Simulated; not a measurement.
A run: IrO2 with a change (strain tensor (xx, yy, zz, yz, xz, xy) = (+2.82, +0.27, +0.83, −0.66, −0.12, +0.48) %); Kohn–Sham DFT with the PBE functional, run with PAW and 420 eV plane waves, scalar-relativistic without spin-orbit coupling.

Input:

Input:
```yaml
crystal:
  lattice:
    - [4.6569881241, 0.021740462, -0.0052086523]
    - [0.021740462, 4.5414919199, -0.0298931352]
    - [-0.0036567743, -0.0209867049, 3.2061961386]
  atoms:
    - { symbol: Ir, position: [0, 0, 0] }
    - { symbol: Ir, position: [0.5, 0.5, 0.5] }
    - { symbol: O, position: [0.3084297494, 0.3084297494, 0] }
    - { symbol: O, position: [0.8084297494, 0.1915702506, 0.5] }
    - { symbol: O, position: [0.1915702506, 0.8084297494, 0.5] }
    - { symbol: O, position: [0.6915702506, 0.6915702506, 0] }
basis: { ecutwfc: 420, ecutrho_ratio: 4, xc_grid: 2, fft_grid_basis: typed }
kpoints: { mp_grid: { grid: [10, 10, 15] } }
hamiltonian:
  xc: pbe
  dispersion: none
  pseudopotentials: { kind: paw }
scf: { occupations: { method: fermi_dirac, width: 0.05 }, convergence: { dr2_threshold: 0.0000000006 } }
relax: { f_tol: 0.005, max_steps: 50 }
output: { forces: true, stress: true }
checkpoint: { write: state.ck, write_every: 1000 }
```

Output (explanatory and most iteration lines left out):

```
Relaxation: its limit of steps is 50 (relax.max_steps)
Pseudopotential: Ir, paw, valence charge 17
Pseudopotential: O, paw, valence charge 6
Crystal: 6 atoms, lattice volume = 67.805 Å³
Basis set: ecut = 420 eV, 1333 PW (Γ), exchange–correlation on 64×64×48 points (8 copies of the dense FFT grid, shifted against one another)
Bands: 35, of which v1, the nominal top of the filled ones, is band 29 counted from 1 (28 counted from 0)
Symmetry: 2 space group operations
Space group: P-1 (ITA 2), of the structure as read, at distance tolerance 4.1e-5 Å
k-points: 752 of 1500
Functional: x = pbe(κ = 0.804, μ = 0.2195149727645171), c = pbe(β = 0.06672455060314922)
SCF iter   1: F=—  HF=-26135.170243 eV  |F-HF|=—  |Δ(HF+E_count)|=         —  Δρ=2.97e-3  dr2=3.38e-3  ethr=1.77e-3  ⟨swp⟩=5.9  Hψ=99040  notcnv=0  defer=162
SCF iter   2: F=—  HF=-26135.173457 eV  |F-HF|=—  |Δ(HF+E_count)|=   3.21e-3  Δρ=1.16e-3  dr2=3.27e-4  ethr=5.83e-6  ⟨swp⟩=2.1  Hψ=48611  notcnv=0  defer=270
SCF 1 converged in 9 iterations: F = -26135.173278 eV  dr2 = 2.23e-11
relax step   1: F+E_penalty+E_count = -26135.17327800 eV  Δ(F+E_penalty+E_count) = +0.000e0 eV  max|allowed force component| = 1.071e-1 eV/Å  Δτ_max = 0.0000 Å  (9 SCF iters, accepted)
Crystal: 6 atoms, lattice volume = 67.805 Å³
SCF iter   1: F=—  HF=-26135.174815 eV  |F-HF|=—  |Δ(HF+E_count)|=         —  Δρ=1.39e-3  dr2=2.33e-4  ethr=3.92e-7  ⟨swp⟩=2.0  Hψ=79024  notcnv=0  defer=504
SCF iter   2: F=—  HF=-26135.174824 eV  |F-HF|=—  |Δ(HF+E_count)|=   8.72e-6  Δρ=2.10e-4  dr2=1.15e-5  ethr=3.92e-7  ⟨swp⟩=2.4  Hψ=42857  notcnv=0  defer=504
SCF 2 converged in 6 iterations: F = -26135.174669 eV  dr2 = 1.45e-10
relax step   2: F+E_penalty+E_count = -26135.17466908 eV  Δ(F+E_penalty+E_count) = -1.391e-3 eV  max|allowed force component| = 4.685e-2 eV/Å  Δτ_max = 0.0074 Å  (6 SCF iters, accepted)
Crystal: 6 atoms, lattice volume = 67.805 Å³
SCF iter   1: F=—  HF=-26135.175145 eV  |F-HF|=—  |Δ(HF+E_count)|=         —  Δρ=1.09e-3  dr2=1.38e-4  ethr=2.48e-6  ⟨swp⟩=2.0  Hψ=57880  notcnv=0  defer=504
SCF iter   2: F=—  HF=-26135.175153 eV  |F-HF|=—  |Δ(HF+E_count)|=   7.52e-6  Δρ=1.70e-4  dr2=7.62e-6  ethr=2.38e-7  ⟨swp⟩=2.0  Hψ=48313  notcnv=0  defer=504
SCF 3 converged in 6 iterations: F = -26135.175003 eV  dr2 = 6.85e-11
relax step   3: F+E_penalty+E_count = -26135.17500265 eV  Δ(F+E_penalty+E_count) = -3.336e-4 eV  max|allowed force component| = 2.047e-3 eV/Å  Δτ_max = 0.0055 Å  (6 SCF iters, accepted)
SCF converged after 6 iterations
Free energy (F): -26135.175003 eV
Internal energy: -26135.148514 eV  (E = F + TS)
E sigma→0 (E₀):  -26135.161758 eV
Entropy (-TS):   -0.026488 eV (-4.415 meV/atom)
Fermi energy:    13.203674 eV
--- Forces (eV/Å), atoms counted from 1 ---
  atom   1  Ir     0.00000000     0.00000000     0.00000000
  atom   2  Ir     0.00000000     0.00000000     0.00000000
  atom   3  O      0.00039495    -0.00204673    -0.00001173
  atom   4  O     -0.00156144    -0.00105985    -0.00028502
  atom   5  O      0.00156144     0.00105985     0.00028502
  atom   6  O     -0.00039495     0.00204673     0.00001173
--- Stress (GPa, compression-positive) ---
      -10.150932      -1.672231       0.235698
       -1.672231      -8.229727       1.403005
        0.235698       1.403005      -9.768208
  P = ⅓ Tr σ = -9.3830 GPa (-93.830 kbar)
--- Relaxed structure (3 steps of the walk, 3 accepted, 0 SCFs on fresh bases) ---
  atoms:
    - { symbol: Ir, position: [-3.104231552909975e-20, 1.483752399339755e-22, -4.9046664730548165e-23] }
    - { symbol: Ir, position: [0.5, 0.5, 0.5] }
    - { symbol: O, position: [0.30987835209091946, 0.3066564617718474, -0.002308025571059339] }
    - { symbol: O, position: [0.8100013275062804, 0.1932516939708746, 0.5017047474372782] }
    - { symbol: O, position: [0.18999867249371952, 0.8067483060291254, 0.49829525256272184] }
    - { symbol: O, position: [0.6901216479090806, 0.6933435382281526, 0.002308025571059336] }
```

Without a gap, meshes like the base's 10×10×15 leave anisotropic stresses uncertain by several tenths of a GPa, and small strain energies with them. Whether these cells are dynamically stable was not tested. No Hubbard U is applied, and correlation can decide whether such a compound is a metal. All final runs are without spin polarisation. The cell was made from IrO2 in the rutile structure (space group P4_2/mnm, No. 136) by this change: strain tensor (xx, yy, zz, yz, xz, xy) = (+2.82, +0.27, +0.83, −0.66, −0.12, +0.48) %.
